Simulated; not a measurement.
```xyz
16
Lattice="-0.0143 5.5723 5.5723 5.5723 -0.0143 5.5723 5.5723 5.5723 -0.0143" Properties=species:S:1:pos:R:3 pbc="T T T"
Zn     0.0339     0.0339    -0.0341
Mg     2.7420     2.7420    -0.0513
Zn     2.7520     0.0268     2.8201
Zn     5.6063     2.7449     2.8130
Zn     0.0268     2.7520     2.8201
Zn     2.7449     5.6063     2.8130
Mg     2.7349     2.7349     5.5281
Zn     5.5991     5.5991     5.5311
S      1.3611     1.3611     1.4332
Se     4.2065     4.2065     1.4132
S      4.2193     1.3540     4.1473
S      6.9334     4.2122     4.1401
S      1.3540     4.2193     4.1473
S      4.2122     6.9334     4.1401
Se     4.1994     4.1994     6.9927
S      6.9263     6.9263     6.9984
```

The mixing enthalpy is taken against the end members in the zinc blende type (which need not be the stable form of MgS and MgSe), relaxed in the same cell and mesh.

The numbers are results of PBE (plane waves to 420 eV, PAW), not measurements. Scalar-relativistic, without spin–orbit coupling; PBE gaps are too small against experiment. Its k-point mesh 4×4×4, Fermi–Dirac width 0.01 eV.

Problem. Give the composition and order of this alloy cell, and its volume, bond lengths, mixing enthalpy and gap.

Solution. A 16-atom cell of (Zn,Mg)(S,Se) started in the zinc blende structure, site fractions Zn 0.750, Mg 0.250, S 0.750, Se 0.250, short-range order -0.33 among the nearest mixed sites (0 is random, a negative value favours unlike neighbours), space group R3m at the end, an ordered arrangement that its symmetry holds.
- volume per atom: 21.71 Å³
- S–Zn bonds: 2.377 Å on average, from 2.375 to 2.382 (18)
- Se–Zn bonds: 2.461 Å on average, from 2.461 to 2.461 (6)
- Mg–S bonds: 2.453 Å on average, from 2.453 to 2.453 (6)
- Mg–Se bonds: 2.537 Å on average, from 2.537 to 2.537 (2)
- mixing enthalpy per site of the first mixed sublattice: 33 meV
- departure of the mean lattice parameter from Vegard's line: under 0.15 %, inside the noise of the relaxations
- PBE gap over the mesh and listed points off it: 1.96 eV
